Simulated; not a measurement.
Defect migration in Al2Cu (I4/mcm): Cu vacancy, neutral cell. Computed with PBE, PAW (plane waves to 420 eV).

48-site cell (2×1×2 conventional cells, so the defect's images are only 6.06 Å apart along b) at the relaxed PBE lattice, a 2×3×2 k-point mesh shifted by half a step, smearing 0.10 eV, spin-restricted, no finite-size correction. Energies are static. Forms of the defect that were not tried may lie lower.

Barriers: single points on a 3×5×3 k-point mesh shifted by half a step at the bands' geometries.

The step: one Al neighbour of the other sublattice jumps into the vacancy and becomes an antisite; the atom moves 2.23 Å along (0.29, 0.14, 0.23) of the unit cell; from a vacant Cu site with 10 nearest neighbours to a vacant Al site with 5 nearest neighbours, Al on the Cu site 2.59 Å away; the moving atom starts with neighbours Al at 2.75, Al at 2.83, Al at 2.88, Al at 3.08, 2 Al at 3.12, Al at 3.13, Al at 3.14, Al at 3.16, Al at 3.26; Cu at 2.52, Cu at 2.59, Cu at 2.62 Å and ends with Al at 2.65, Al at 2.66, Al at 2.67, Al at 2.69, Al at 2.80, Al at 2.81, Al at 2.88; Cu at 2.38, Cu at 2.48 Å.

What is the computed migration barrier of this step (PBE, PAW)?

0.79 eV forward and 0.066 eV backward. At the saddle the moving atom has neighbours Al at 2.61, Al at 2.63, Al at 2.70, Al at 2.75; Cu at 2.39, Cu at 2.65 Å. The saddle point's order was not checked. A hop that the crystal's symmetry makes equivalent gives 0.82 eV forward and 0.080 eV backward in this thin cell, so the small backward barrier is only rough.
